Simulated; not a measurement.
Start from GeSe in the GeS type structure (space group Pnma, No. 62; layered, stacked along the Cartesian x axis).

```cif
data_Ge4Se4
_chemical_formula_sum 'Ge4 Se4'
_space_group_name_H-M_alt 'P 1'
_space_group_IT_number 1
_cell_length_a 10.51975
_cell_length_b 3.82370
_cell_length_c 4.14287
_cell_angle_alpha 90.000
_cell_angle_beta 90.000
_cell_angle_gamma 90.000
loop_
_space_group_symop_operation_xyz
  'x, y, z'
loop_
_atom_site_label
_atom_site_type_symbol
_atom_site_fract_x
_atom_site_fract_y
_atom_site_fract_z
_atom_site_occupancy
Ge1 Ge 0.61626 0.75000 0.59745 1
Ge2 Ge 0.88374 0.25000 0.09745 1
Ge3 Ge 0.38374 0.25000 0.40255 1
Ge4 Ge 0.11626 0.75000 0.90255 1
Se1 Se 0.35696 0.75000 0.99218 1
Se2 Se 0.14304 0.25000 0.49218 1
Se3 Se 0.64304 0.25000 0.00782 1
Se4 Se 0.85696 0.75000 0.50782 1
```

Levels (PAW): PBEsol-D3(BJ) (420 eV, scalar-relativistic without spin-orbit coupling); HSE06 (420 eV, no SOC).

The geometry is relaxed with PBEsol-D3(BJ).

* **PBEsol-D3(BJ) band gap**: 0.11 eV

With HSE06 at the same geometry, the band gap grows by 0.47 eV, from 0.11 eV to 0.58 eV.

Single points use the geometry relaxed with PBEsol-D3(BJ). HSE06 gaps are upper bounds (no full band path). Whether these cells are dynamically stable was not tested. The zero or small gap of GeSe can change with the level of theory.
